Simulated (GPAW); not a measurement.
Worked example: self-consistent single point of ZnF₂ (P4_2/mnm, 6 atoms in the cell) in GPAW

Level of theory: PBE, GPAW PAW datasets PBE (gpaw-data 1.0.1) (plane waves; GPAW 25.7.0).

The input file:

```python
from ase import Atoms
from ase.units import GPa
from gpaw import GPAW, PW, FermiDirac

atoms = Atoms(['Zn', 'Zn', 'F', 'F', 'F', 'F'],
              cell=[[4.700000, 0.000000, 0.000000],
                    [0.000000, 4.700000, 0.000000],
                    [0.000000, 0.000000, 3.130000]],
              scaled_positions=[[0.000000, 0.000000, 0.000000],
                                [0.500000, 0.500000, 0.500000],
                                [0.303000, 0.303000, 0.000000],
                                [0.803000, 0.197000, 0.500000],
                                [0.197000, 0.803000, 0.500000],
                                [0.697000, 0.697000, 0.000000]],
              pbc=True)

calc = GPAW(mode=PW(950),
            xc='PBE',
            kpts=(5, 5, 7),
            occupations=FermiDirac(0.01),
            nbands=-6,
            convergence={'density': 1e-05, 'energy': 1e-05, 'bands': -4},
            symmetry={'symmorphic': False, 'tolerance': 0.0005},
            maxiter=100)

atoms.calc = calc

energy = atoms.get_potential_energy()
print('Energy (eV):', round(energy, 6))
forces = atoms.get_forces()
print('Forces (eV/Ang):')
print(forces.round(5))
stress = atoms.get_stress()
print('Stress (GPa, Voigt):', (stress / GPa).round(4))
```

The program printed (abridged):

```
Input parameters:
  convergence: {bands: -4,
                density: 1e-05,
                energy: 1e-05}
  kpts: [5 5 7]
  maxiter: 100
  mode: {ecut: 950.0,
         name: pw}
  nbands: -6
  occupations: {fixmagmom: False,
                name: fermi-dirac,
                width: 0.01}
  symmetry: {symmorphic: False,
             tolerance: 0.0005}
  xc: PBE

species:
  Zn:
    name: Zinc
    Z: 30.0
    valence: 12
    core: 18
    charge: 0.0
    file: Zn.PBE.gz

    # Using partial waves for Zn as LCAO basis

  F:
    name: Fluorine
    Z: 9.0
    valence: 7
    core: 2
    charge: 0.0
    file: F.PBE.gz

    # Using partial waves for F as LCAO basis

Reference energy: -108578.976447  # eV

Spin-paired calculation

Convergence criteria:
 Maximum [total energy] change in last 3 cyles: 1e-05 eV / valence electron
 Maximum integral of absolute [dens]ity change: 1e-05 electrons / valence electron
 Maximum integral of absolute [eigenst]ate change: 4e-08 eV^2 / valence electron
 Maximum number of scf [iter]ations: 100

Symmetries present (total): 16
Symmetries with fractional translations: 8
175 k-points: 5 x 5 x 7 Monkhorst-Pack grid
24 k-points in the irreducible part of the Brillouin zone
       k-points in crystal coordinates                weights
   0:     0.00000000    0.00000000    0.00000000          1/175
   1:     0.00000000    0.00000000    0.14285714          2/175
   2:     0.00000000    0.00000000    0.28571429          2/175
   [... 7 lines left out ...]
          ...
  23:     0.40000000    0.40000000    0.42857143          8/175

Wave functions: Plane wave expansion
  Cutoff energy: 950.000 eV
  Number of coefficients (min, max): 4580, 4635
  Pulay-stress correction: 0.000000 eV/Ang^3 (de/decut=0.000000)

Occupation numbers: Fermi-Dirac:
  width: 0.0100  # eV

Eigensolver

Densities:
  Coarse grid: 36*36*24 grid
  Fine grid: 72*72*48 grid
  Total Charge: 0.000000

Density mixing:
  Method: separate
  Backend: pulay
  Linear mixing parameter: 0.05
  old densities: 5
  Damping of long wavelength oscillations: 50

Hamiltonian:
  XC and Coulomb potentials evaluated on a 72*72*48 grid
  External potential:
    NoExternalPotential

XC parameters: PBE with 2 nearest neighbor stencil

Number of atoms: 6
Number of atomic orbitals: 34
Number of bands in calculation: 32
Number of valence electrons: 52
Bands to converge: 28

Density initialized from atomic densities
  32 bands from LCAO basis set

Atomic positions and initial magnetic moments

Positions:
   0 Zn     0.000000    0.000000    0.000000    ( 0.0000,  0.0000,  0.0000)
   1 Zn     2.350000    2.350000    1.565000    ( 0.0000,  0.0000,  0.0000)
   2 F      1.424100    1.424100    0.000000    ( 0.0000,  0.0000,  0.0000)
   3 F      3.774100    0.925900    1.565000    ( 0.0000,  0.0000,  0.0000)
   4 F      0.925900    3.774100    1.565000    ( 0.0000,  0.0000,  0.0000)
   5 F      3.275900    3.275900    0.000000    ( 0.0000,  0.0000,  0.0000)

Unit cell:
           periodic     x           y           z      points  spacing
  1. axis:    yes    4.700000    0.000000    0.000000    36     0.1306
  2. axis:    yes    0.000000    4.700000    0.000000    36     0.1306
  3. axis:    yes    0.000000    0.000000    3.130000    24     0.1304

  Lengths:   4.700000   4.700000   3.130000
  Angles:   90.000000  90.000000  90.000000

Effective grid spacing dv^(1/3) = 0.1305

     iter     time        total  log10-change:
                         energy   eigst   dens
iter:   1 --:--:--   -25.886290   +0.29
iter:   2 --:--:--   -25.323540   -0.31  -1.12
iter:   3 --:--:--   -23.451097   -0.10  -1.17
iter:   4 --:--:--   -24.045846   +0.03  -1.47
iter:   5 --:--:--   -23.604781   -0.58  -1.59
iter:   6 --:--:--   -23.484263   -1.30  -1.94
iter:   7 --:--:--   -23.511199   -1.98  -2.47
iter:   8 --:--:--   -23.484250   -2.25  -2.23
iter:   9 --:--:--   -23.485288   -4.05  -3.00
iter:  10 --:--:--   -23.485429   -3.48  -2.97
iter:  11 --:--:--   -23.483170   -3.47  -2.79
iter:  12 --:--:--   -23.482963   -3.76  -3.23
iter:  13 --:--:--   -23.482971c  -5.01  -4.04
iter:  14 --:--:--   -23.482970c  -5.38  -4.09
iter:  15 --:--:--   -23.482968c  -5.34  -4.08
iter:  16 --:--:--   -23.482966c  -6.52  -4.26
iter:  17 --:--:--   -23.482965c  -7.29  -4.57
iter:  18 --:--:--   -23.482966c  -6.51  -4.64
iter:  19 --:--:--   -23.482965c  -6.68  -4.45
iter:  20 --:--:--   -23.482965c  -8.03c -5.37c

Converged after 20 iterations.

Dipole moment: (0.000000, 0.000000, -0.000000) |e|*Ang

Energy contributions relative to reference atoms: (reference = -108578.976447)

Kinetic:        +67.468432
Potential:      -58.615372
External:        +0.000000
XC:             -32.349230
Entropy (-ST):   -0.000000
Local:           +0.013204
SIC:             +0.000000
--------------------------
Free energy:    -23.482965
Extrapolated:   -23.482965

Showing only first 2 kpts
 Kpt  Band  Eigenvalues  Occupancy
  0    24      0.75376    2.00000
  0    25      1.11495    2.00000
  0    26      4.63641    0.00000
  0    27     10.51378    0.00000

  1    24      0.51587    2.00000
  1    25      0.96030    2.00000
  1    26      5.32853    0.00000
  1    27     10.61699    0.00000

Fermi level: 2.49627

Gap: 3.521 eV
Transition (v -> c):
  (s=0, k=0, n=25, [0.00, 0.00, 0.00]) -> (s=0, k=0, n=26, [0.00, 0.00, 0.00])
No difference between direct/indirect transitions
Energy (eV): -23.482965

Forces in eV/Ang:
  0 Zn    0.00000   -0.00000    0.00000
  1 Zn    0.00000   -0.00000    0.00000
  2 F    -0.01033   -0.01033    0.00000
  3 F    -0.01033    0.01033    0.00000
  4 F     0.01033   -0.01033    0.00000
  5 F     0.01033    0.01033    0.00000

Stress tensor:
    -0.029312     0.000000     0.000000
     0.000000    -0.029312     0.000000
     0.000000     0.000000    -0.033431
Stress (GPa, Voigt): [-4.6962 -4.6962 -5.3563  0.      0.      0.    ]
```

The run converged in 20 iterations. GPAW prints stress with tension positive.

At such cutoffs GPAW's stress carries a finite-basis (Pulay) error, which enters relaxed cells too; its log prints stress with tension positive.

The starting cell has typed, rounded lattice constants, without a prior relaxation at this level.

Cost on one core of a shared machine: roughly 40 s.
